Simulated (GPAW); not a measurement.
Input and output of a self-consistent single point for ZnS (R3m, 2 atoms in the cell) (GPAW).

Level of theory: PBE, GPAW PAW datasets PBE (gpaw-data 1.0.1) (plane waves; GPAW).

```
CELL_PARAMETERS angstrom
      0.00000     2.71853     2.71853
      2.71853     0.00000     2.71853
      2.71853     2.71853     0.00000
ATOMIC_POSITIONS crystal
  Zn 0.00531 0.00531 0.00531
  S  0.25000 0.25000 0.25000
```

Reference input (self-consistent single point, DFT PBE, plane waves, GPAW PAW datasets PBE (gpaw-data 1.0.1)): mode = pw; ecut = 800 eV; xc = PBE; kpts = 4 4 4; mesh shift (steps) = 0 0 0; occupations.name = fermi-dirac; occupations.width = 0.02 eV; nbands = -6; convergence.bands = -4; symmetry.symmorphic = false; symmetry.tolerance = 0.0005; maxiter = 120. This run's input differs from it in these lines:

```diff
@@ -14,3 +14,3 @@
             xc='PBE',
-            kpts={'size': (4, 4, 4), 'gamma': True},
+            kpts=(6, 6, 6),
             occupations={'name': 'fermi-dirac', 'width': 0.02},
```

Output, abridged:

```
     iter     time        total  log10-change:
                         energy   eigst   dens
iter:   1 --:--:--    -7.222208   +0.95
iter:   2 --:--:--    -7.195652   +0.25  -1.17
iter:   3 --:--:--    -6.927185   -0.79  -1.20
iter:   4 --:--:--    -6.941511   -1.61  -1.50
iter:   5 --:--:--    -6.971752   -1.53  -1.62
iter:   6 --:--:--    -6.954655   -3.32  -2.25
iter:   7 --:--:--    -6.965011   -3.59  -2.32
iter:   8 --:--:--    -6.924564   -2.04  -2.26
iter:   9 --:--:--    -6.924948   -3.10  -3.13
iter:  10 --:--:--    -6.924914c  -4.48  -3.29
iter:  11 --:--:--    -6.925311c  -4.12  -3.36
iter:  12 --:--:--    -6.924923c  -4.12  -3.28
iter:  13 --:--:--    -6.924928c  -4.99  -4.05c
iter:  14 --:--:--    -6.924924c  -6.33  -4.26c
iter:  15 --:--:--    -6.924924c  -7.38  -4.57c
iter:  16 --:--:--    -6.924925c  -6.49  -4.57c
iter:  17 --:--:--    -6.924924c  -7.33  -4.66c
iter:  18 --:--:--    -6.924924c  -8.84c -4.85c
Converged after 18 iterations.

Dipole moment: (-3.321901, -3.321901, -3.321901) |e|*Ang

Energy contributions relative to reference atoms: (reference = -59718.946550)

Kinetic:        +10.101027
Potential:       -8.680049
External:        +0.000000
XC:              -8.430113
Entropy (-ST):   +0.000000
Local:           +0.084210
SIC:             +0.000000
--------------------------
Free energy:     -6.924924
Extrapolated:    -6.924924

Showing only first 2 kpts
 Kpt  Band  Eigenvalues  Occupancy
  0     7      3.17623    2.00000
  0     8      3.19001    2.00000
  0     9      6.82645    0.00000
  0    10      9.37259    0.00000

  1     7      3.50893    2.00000
  1     8      3.50893    2.00000
  1     9      6.05078    0.00000
  1    10      9.90050    0.00000

Fermi level: 4.35013

Gap: 2.542 eV
Transition (v -> c):
  (s=0, k=1, n=8, [0.08, 0.08, 0.08]) -> (s=0, k=1, n=9, [0.08, 0.08, 0.08])
No difference between direct/indirect transitions
Energy (eV): -6.924924

Forces in eV/Ang:
  0 Zn   -0.17871   -0.17871   -0.17871
  1 S     0.17928    0.17928    0.17928

Stress tensor:
    -0.002343    -0.004058    -0.004058
    -0.004058    -0.002343    -0.004058
    -0.004058    -0.004058    -0.002343
Stress (GPa, Voigt): [-0.3754 -0.3754 -0.3754 -0.6501 -0.6501 -0.6501]
```

The run converged in 18 iterations. GPAW prints stress with tension positive. Against the reference run the free energy falls by 22.8 meV/atom, the pressure goes from 0.66 to 0.38 GPa, the largest force moves little (0.312 to 0.311 eV/Å) and the gap on the mesh goes from 1.989 to 2.542 eV.

The starting cell has typed, rounded lattice constants, without a prior relaxation at this level. Its lattice was rescaled by up to half a per cent. One atom was moved a little off its site on purpose. Another mesh or the band path of this cell gives a smaller gap, so this value is not converged in the mesh.

Cost on one core of a shared machine: roughly 40 s.
